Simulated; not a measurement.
# GeH4 adsorbed on different surfaces

The numbers are results of PBE-D3(BJ) (plane waves to 420 eV, PAW), not measurements. Energies are static, against the free molecule and the relaxed surface, one molecule a surface cell, each from one prepared geometry; negative means bound. Cells are small and meshes coarse, so shifts of a tenth of an eV are possible. Spin was allowed only where an open shell was expected (on metallic slabs mostly not); no spin-orbit coupling or Hubbard U.

| surface | adsorption energy (eV) | of which D3 dispersion (eV) |
|---|---|---|
| beta-cristobalite SiO2(100) with geminal silanols | -0.28 | -0.22 |
| Si(111):Br | -0.17 | -0.17 |
| beta-cristobalite SiO2(111) with single silanols | -0.27 | -0.22 |
| alpha-Al2O3(0001), fully hydroxylated | -0.30 | -0.28 |
| wurtzite AlN(10-10) | -0.57 | -0.34 |

Q: By what factor does the residence time at 573 K on the strongest binder exceed that on the weakest, for equal prefactors?

A: Residence times go as exp(-E_ads / kT) with kT = 0.0494 eV, so the ratio is exp((0.57 - 0.17) / 0.0494) = about 10^3.5, for wurtzite AlN(10-10) over Si(111):Br.

The cristobalite slab is an idealised model of a hydroxylated silica surface, not a relaxed bulk phase.
